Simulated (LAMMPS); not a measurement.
Impacts of C atoms on a fresh (001) slab of Si (diamond structure) at 300 K, 7° from the normal (azimuth 22°), up to 40 at each energy; slab depth and time followed grow with the energy.

Method: classical MD, pair style tersoff/zbl, file SiC.tersoff.zbl; code LAMMPS.

```csv
energy (eV),mean depth of stopped ions (Å)
20,2.92
50,3.91
200,11.4
300,20.0
```

**Question.** Fit a power law, ln y = a + b ln x, to these rows (x is the first column, y the second) and predict the run at x = 100.

**Answer.** Least squares gives a = -1.1944 and b = 0.7059. At x = 100 the fit predicts 7.82 Å. The run itself gave 5.7 ± 1.1 Å, so the fit is 37 % high.

Caution: depths under zero lie above the old surface, the extra atoms can include the ion, and sites are counted after a short relaxation.

Caution: no electronic stopping, which lengthens ranges.

Caution: the (001) face starts bulk-cut, without dimer rows.

Caution (3 of the 5 runs): some ions came near the held bottom, so the tail is cut.
